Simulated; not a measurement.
Functionals compared on OH on the 1x1 (101) surface of tetragonal ZrO2 (a metastable polymorph) (cut with top plane O), one in a 2x1 cell, started at the site 'over O at depth 1.5 Å', in the program (plane waves, PAW). The structure was relaxed with PBE; the other rows are single points on it, each with its references at the same level. Cutoff 420 eV (500 eV for r2SCAN). The points keep PBE's geometry, so each other functional's own relaxation around the hole is left out.

Set-up: 38 atoms, 7.6 Å thick at the start under the adsorbate (thin: gaps and levels are the slab's own); mesh 3x3x1; 0.01 eV smearing; dipole correction on; 16 atoms held, the rest relaxed; no symmetry held; spin-polarised, ending with about 1.0 μB a cell; orders that need a larger cell were not tried, no spin-orbit, no U, no dispersion correction. At the end it is bonded to Zr, and its O lies only 2.31 Å from a surface O, which carries most of the spin in r2SCAN (0.59 μB): the hole is mainly in the oxide, not on the OH. In PBE it is, or lies within 0.03 eV of, the lowest of the starts that converged. These notes are the PBE run's. RPBE: The program's check for a lower electronic state was not made. r2SCAN: The program's check for a lower electronic state was not made. Adsorption energies are against H2O(g) − ½ H2(g). A negative adsorption energy means that the adsorbate is more stable on the surface than in its reference.

```json
[
 {"functional": "PBE", "adsorption energy (eV)": "1.42", "magnetic moment of the cell (μB)": "1.00", "rough cost of the single point": "–"},
 {"functional": "RPBE", "adsorption energy (eV)": "[?]", "magnetic moment of the cell (μB)": "1.00", "rough cost of the single point": "roughly 4 core-minutes"},
 {"functional": "r2SCAN", "adsorption energy (eV)": "1.27", "magnetic moment of the cell (μB)": "1.00", "rough cost of the single point": "roughly 6 core-minutes"}
]
```

### Question
Complete the blanks.

### Answer

- RPBE, adsorption energy (eV): 1.54

The program is a quantum-chemistry and plane-wave code.
